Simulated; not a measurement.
# What 1 layer does to BeS

Start from BeS in the zinc blende structure (space group F-43m, No. 216; a = 4.876 Å). Axes: x, y, z lie along the cube axes.

Modification: a free-standing slab of 1 layer (2 atoms, 2 a layer) is cut normal to [110], with 15 Å of vacuum and the in-plane cell held at bulk.

Level of theory: Kohn–Sham DFT with the PBE functional, run with PAW and 420 eV plane waves, no spin-orbit coupling. Settings: 10×7×1 k-points, 0.05 eV Fermi–Dirac smearing, for the changed cell.

The layer's space group (with vacuum) comes out as Pmm2 (No. 25) and the shortest interatomic distance falls by 0.244 Å (2.111 Å → 1.867 Å). The band gap rises by 0.03 eV, from 3.15 eV to 3.18 eV and the gap character amounts to direct at U.

Whether these cells are dynamically stable was not tested. k-point labels follow each cell's own Brillouin zone.
